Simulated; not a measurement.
Take Ta in the bcc (W type) structure (space group Im-3m, No. 229; a = 3.321 Å; relaxed with 0.1 eV smearing) as the base. Axes: x, y, z lie along the cube axes.

All numbers come from PBE/PAW, without spin-orbit coupling, earlier PAW set.

A first run, uniaxial strain ε_xx = −1.32 %, gives secant values C11 ≈ 270 GPa and C12 ≈ 170 GPa from its stress. A second run applies biaxial strain −1.24 %, plane normal [001], relaxed out of plane.

Problem. What does linear elasticity predict for −ε⊥/ε∥ in the second run, and what does the run give?

Solution. Linear elasticity: 2 C12/C11 = 1.26. The run gives 1.24; any difference comes from nonlinear terms at these strains and numerical noise.

No phonon test of stability was made. All final runs are without spin polarisation.
